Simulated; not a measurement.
# How far PBE and r2SCAN part for Al, biaxial strain −3.83 %, plane normal [111], relaxed out of plane

Start from Al in the fcc (Cu type) structure (space group Fm-3m, No. 225; a = 4.0412 Å; relaxed with 0.1 eV smearing). Axes: x, y, z lie along the cube axes.

(Cell as relaxed with PBE.)

Levels (PAW): PBE (420 eV, no spin-orbit coupling); r2SCAN (500 eV, without spin-orbit coupling).

Each level relaxes its own structure.

| base | PBE | r2SCAN |
|---|---|---|
| volume per atom | 16.50 Å³ | 15.92 Å³ |
| lattice parameter a | 4.041 Å | 3.994 Å |
| band gap | zero | zero |

The change: compressive biaxial strain of 3.83 % in the plane normal to [111], as in epitaxy on a mismatched substrate; the out-of-plane cell vector and the atoms relax.

```csv
quantity,PBE,r2SCAN
energy relative to the base (free energy F),+23 meV/atom,(withheld)
mean in-plane stress (compression positive),+6.6 GPa,(withheld)
shortest interatomic distance,2.748 Å,(withheld)
```

Question: Given the PBE results, estimate those of r2SCAN.

Answer: 
- energy relative to the base (free energy F), r2SCAN: +29 meV/atom
- mean in-plane stress (compression positive), r2SCAN: +8.6 GPa
- shortest interatomic distance, r2SCAN: 2.716 Å

PBE's energy relative to the base lies 6.3 meV/atom below r2SCAN's; PBE's in-plane stress lies 2.0 GPa below r2SCAN's; PBE's shortest interatomic distance lies 0.032 Å above r2SCAN's (1.2 %). Neither level is exact; r2SCAN is the comparison here, not a measurement.

Whether these cells are dynamically stable was not tested.
